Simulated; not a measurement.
A structure of Ni2Si (1 0 0) on Si0.75Ge0.25, ordered (1 1 1) (film strained to the substrate, faces as cut) off equilibrium:

```
CELL_PARAMETERS angstrom
      3.91212     0.00000     0.08541
     -3.91212     6.77616    -0.15034
      0.00285     0.29325    25.88492
ATOMIC_POSITIONS crystal
  Ge 0.14088 0.00522 0.05234
  Ge 0.42164 0.31599 0.17752
  Ge 0.71667 0.64553 0.30054
  Ge 0.98861 0.96866 0.42355
  Ge 0.28173 0.30047 0.55134
  Si 0.13969 0.48784 0.05402
  Si 0.83973 0.66492 0.02123
  Si 0.80003 0.16317 0.01345
  Si 0.41519 0.81603 0.17624
  Si 0.08308 0.97917 0.14661
  Si 0.09870 0.48658 0.14530
  Si 0.71440 0.14521 0.30085
  Si 0.38547 0.30858 0.27086
  Si 0.39444 0.81767 0.26858
  Si 0.99359 0.46881 0.42465
  Si 0.66334 0.63041 0.39402
  Si 0.66843 0.14083 0.39257
  Si 0.26710 0.81036 0.55014
  Si 0.92612 0.95985 0.51624
  Si 0.97535 0.49201 0.51710
  Si 0.54527 0.05189 0.61856
  Si 0.75518 0.85581 0.67982
  Si 0.40198 0.56261 0.77812
  Si 0.75686 0.36584 0.69251
  Ni 0.12940 0.73190 0.63655
  Ni 0.17020 0.18552 0.64213
  Ni 0.12499 0.25098 0.74006
  Ni 0.00764 0.66480 0.73427
  Ni 0.86731 0.38902 0.60180
  Ni 0.41710 0.53023 0.67144
  Ni 0.72859 0.89046 0.76763
  Ni 0.40778 0.02295 0.70665
  Si 0.39845 0.06112 0.79290
  Si 0.65224 0.85640 0.88121
  Si 0.35354 0.53904 0.95469
  Si 0.63823 0.34864 0.88930
  Ni 0.05048 0.74973 0.83075
  Ni 0.99148 0.15912 0.83620
  Ni 0.01054 0.22666 0.93128
  Ni 0.00137 0.67335 0.93095
  Ni 0.72832 0.39058 0.80253
  Ni 0.31848 0.52204 0.86457
  Ni 0.74195 0.89081 0.97012
  Ni 0.31937 0.02233 0.89919
```

The numbers are results of PBE (plane waves to 420 eV, PAW), not measurements. Scalar-relativistic, without spin–orbit coupling; the runs are not spin-polarised. Its k-point mesh 8×4×1, Fermi–Dirac width 0.05 eV.

Q: What forces act on the atoms (eV/Å, in the order given), and what is the pressure?

A: 
```json
[
 {"atom": "Ge1", "Fx": "0.037", "Fy": "0.198", "Fz": "0.041"},
 {"atom": "Ge2", "Fx": "-0.045", "Fy": "-0.039", "Fz": "-0.098"},
 {"atom": "Ge3", "Fx": "-0.049", "Fy": "-0.023", "Fz": "-0.015"},
 {"atom": "Ge4", "Fx": "-0.038", "Fy": "-0.064", "Fz": "0.012"},
 {"atom": "Ge5", "Fx": "0.047", "Fy": "-0.414", "Fz": "-0.235"},
 {"atom": "Si6", "Fx": "0.051", "Fy": "-0.532", "Fz": "0.151"},
 {"atom": "Si7", "Fx": "0.195", "Fy": "0.010", "Fz": "0.094"},
 {"atom": "Si8", "Fx": "-0.156", "Fy": "0.592", "Fz": "0.660"},
 {"atom": "Si9", "Fx": "0.003", "Fy": "-0.032", "Fz": "0.109"},
 {"atom": "Si10", "Fx": "-0.074", "Fy": "0.044", "Fz": "-0.117"},
 {"atom": "Si11", "Fx": "0.020", "Fy": "0.058", "Fz": "0.184"},
 {"atom": "Si12", "Fx": "-0.029", "Fy": "0.033", "Fz": "-0.022"},
 {"atom": "Si13", "Fx": "-0.025", "Fy": "0.008", "Fz": "-0.045"},
 {"atom": "Si14", "Fx": "0.003", "Fy": "-0.054", "Fz": "-0.001"},
 {"atom": "Si15", "Fx": "0.065", "Fy": "-0.081", "Fz": "0.151"},
 {"atom": "Si16", "Fx": "-0.066", "Fy": "0.192", "Fz": "-0.023"},
 {"atom": "Si17", "Fx": "0.035", "Fy": "-0.057", "Fz": "0.022"},
 {"atom": "Si18", "Fx": "-0.049", "Fy": "-0.212", "Fz": "-0.377"},
 {"atom": "Si19", "Fx": "0.123", "Fy": "0.610", "Fz": "-0.166"},
 {"atom": "Si20", "Fx": "0.121", "Fy": "-0.142", "Fz": "-0.391"},
 {"atom": "Si21", "Fx": "-0.148", "Fy": "0.104", "Fz": "-0.116"},
 {"atom": "Si22", "Fx": "-0.232", "Fy": "0.437", "Fz": "-0.284"},
 {"atom": "Si23", "Fx": "0.073", "Fy": "-0.252", "Fz": "-0.327"},
 {"atom": "Si24", "Fx": "-0.038", "Fy": "-0.026", "Fz": "-0.059"},
 {"atom": "Ni25", "Fx": "0.126", "Fy": "0.063", "Fz": "0.395"},
 {"atom": "Ni26", "Fx": "-0.012", "Fy": "-0.005", "Fz": "0.304"},
 {"atom": "Ni27", "Fx": "-0.009", "Fy": "0.217", "Fz": "0.174"},
 {"atom": "Ni28", "Fx": "0.102", "Fy": "0.057", "Fz": "-0.175"},
 {"atom": "Ni29", "Fx": "0.012", "Fy": "-0.337", "Fz": "0.144"},
 {"atom": "Ni30", "Fx": "0.093", "Fy": "-0.094", "Fz": "0.301"},
 {"atom": "Ni31", "Fx": "0.027", "Fy": "0.159", "Fz": "0.363"},
 {"atom": "Ni32", "Fx": "-0.087", "Fy": "-0.120", "Fz": "-0.181"},
 {"atom": "Si33", "Fx": "-0.012", "Fy": "-0.254", "Fz": "0.271"},
 {"atom": "Si34", "Fx": "0.220", "Fy": "0.082", "Fz": "0.093"},
 {"atom": "Si35", "Fx": "-0.020", "Fy": "-0.166", "Fz": "0.199"},
 {"atom": "Si36", "Fx": "0.114", "Fy": "0.295", "Fz": "0.325"},
 {"atom": "Ni37", "Fx": "-0.034", "Fy": "0.184", "Fz": "0.023"},
 {"atom": "Ni38", "Fx": "-0.105", "Fy": "0.072", "Fz": "0.182"},
 {"atom": "Ni39", "Fx": "-0.132", "Fy": "-0.010", "Fz": "-0.487"},
 {"atom": "Ni40", "Fx": "-0.129", "Fy": "-0.053", "Fz": "-0.366"},
 {"atom": "Ni41", "Fx": "0.022", "Fy": "0.147", "Fz": "-0.453"},
 {"atom": "Ni42", "Fx": "-0.061", "Fy": "-0.276", "Fz": "0.319"},
 {"atom": "Ni43", "Fx": "-0.083", "Fy": "-0.268", "Fz": "-0.287"},
 {"atom": "Ni44", "Fx": "0.144", "Fy": "-0.053", "Fz": "-0.288"}
]
```

Pressure: 0.83 GPa.
